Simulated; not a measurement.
The starting structures come from a database of crystals and need not be the phases stable at ambient conditions.

**Evanescent states of CaTe (Fm-3m, rock salt, 2 atoms a cell, 32.6 Å³ an atom) along the normal of (001)**

These are r2SCAN (plane waves, PAW) values and carry that method's errors.

The gap is the functional's own. No spin-orbit coupling. Mid-gap values are those at the computed energy nearest the middle.

Energies count from the valence-band top; κ is the least over a 8×8 mesh across the current.

| E (eV) | κ (1/Å) | where |
|---|---|---|
| 0.06 | 0.049 | Γ |
| 0.17 | 0.083 | Γ |
| 0.28 | 0.105 | Γ |
| 0.39 | 0.121 | Γ |
| 0.49 | ___ | Γ |
| 0.60 | ___ | Γ |
| 0.71 | ___ | Γ |
| 0.82 | ___ | Γ |
| 0.94 | ___ | Γ |
| 1.04 | ___ | Γ |
| 1.16 | ___ | Γ |
| 1.26 | ___ | Γ |
| 1.38 | ___ | Γ |
| 1.49 | ___ | off Γ |
| 1.59 | 0.155 | off Γ |
| 1.71 | 0.132 | off Γ |
| 1.81 | 0.103 | off Γ |
| 1.93 | 0.058 | off Γ |

Question: What belongs in the gaps?

Answer: 
- 0.49, κ (1/Å): 0.134
- 0.60, κ (1/Å): 0.145
- 0.71, κ (1/Å): 0.154
- 0.82, κ (1/Å): 0.162
- 0.94, κ (1/Å): 0.168
- 1.04, κ (1/Å): 0.173
- 1.16, κ (1/Å): 0.177
- 1.26, κ (1/Å): 0.181
- 1.38, κ (1/Å): 0.183
- 1.49, κ (1/Å): 0.173
